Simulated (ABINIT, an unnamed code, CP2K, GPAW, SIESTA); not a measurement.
# One structure in several programs: PtS2 (P-3m1, 3 atoms in the cell)

Band-structure calculation.

```yaml
crystal:
  lattice:
    - [3.50474, 0.00000, 0.00000]
    - [-1.75237, 3.03519, 0.00000]
    - [0.00000, 0.00000, 5.52767]
  atoms:
    - { symbol: Pt, position: [0.00000, 0.00000, 0.00000] }
    - { symbol: S, position: [0.66667, 0.33333, 0.77966] }
    - { symbol: S, position: [0.33333, 0.66667, 0.22034] }
```

Shared settings, as the unnamed code writes them: kpoints.mp_grid.grid = 6 6 3; scf.occupations.method = fermi_dirac; scf.occupations.width = 0.05 eV. Potentials and cutoffs stand in the table.

```
code                                                                                                                      model  gap along the path (eV)  smallest direct gap (eV)       cutoff
------  -----------------------------------------------------------------------------------------------------------------------  -----------------------  ------------------------  -----------
CP2K                                                    PBE, GPW, DZVP-MOLOPT-SR-GTH basis, GTH-PBE potentials (GTH_POTENTIALS)                     1.33                      1.63  grid 500 Ry
SIESTA  GGA PBE, numerical atomic orbitals DZP, PseudoDojo PBE standard norm-conserving potentials (rewritten from UPF to PSML)                     1.20                      1.59  grid 350 Ry
GPAW                                                                               PBE, GPAW PAW datasets PBE (gpaw-data 1.0.1)                     1.29                      1.58       550 eV
ABINIT                                                                                              PBE, PAW (JTH v2.0 PBE PAW)                     1.27                      1.56        21 Ha
unnamed                                                                                                  PBE, default PAW files                     1.32                      1.58      default
```

On the unnamed code's run: spin-orbit coupling is off.

The spread over the programs that give each value: gap along the path within 0.13 eV; smallest direct gap within 0.07 eV. The programs sampled the band path at different densities, and a coarse path can miss the exact band edges, so part of the spread can come from the sampling.

CP2K and SIESTA use small atom-centred bases, whose incompleteness enters pressures, forces and empty levels differently from a plane-wave cutoff.

The starting cell comes from a database of computed structures (which also holds hypothetical and non-ambient phases and stackings), without a prior relaxation at this level. Its lattice was rescaled by a random factor within 2.5 % of one.

Left out of this page: Quantum ESPRESSO, Elk and FLEUR (not drawn, or without a comparable value).

Keys are those of the unnamed code.
